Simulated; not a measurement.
CdCu2GeSe4: response to strain

The reference is CdCu2GeSe4 (space group I-42m, No. 121; a = 5.730 Å, c = 11.024 Å). Axes: x, y, z lie along a, b, c of the conventional cell.

Strains are applied to the cell and any free atomic positions relax.

Computed with PBEsol/PAW, without spin-orbit coupling.

Notes on the quantities. energy relative to the base: free energy F; pressure: mean of the normal stresses, compression positive.

```json
[
 {"case": "base", "energy relative to the base": "0 meV/atom", "pressure": "0.0 GPa", "shortest interatomic distance": "2.382 Å"},
 {"case": "uniaxial strain ε_xx = +0.75 %", "energy relative to the base": "+0.3 meV/atom", "pressure": "-0.5 GPa", "shortest interatomic distance": "2.388 Å"},
 {"case": "uniaxial strain ε_xx = +1.50 %", "energy relative to the base": "+1.4 meV/atom", "pressure": "-1.0 GPa", "shortest interatomic distance": "2.395 Å"},
 {"case": "uniaxial strain ε_xx = +2.25 %", "energy relative to the base": "+3.1 meV/atom", "pressure": "-1.4 GPa", "shortest interatomic distance": "2.401 Å"},
 {"case": "uniaxial strain ε_xx = +3.00 %", "energy relative to the base": "+5.4 meV/atom", "pressure": "-1.9 GPa", "shortest interatomic distance": "2.408 Å"}
]
```

Whether these cells are dynamically stable was not tested. The final runs are not spin-polarised.
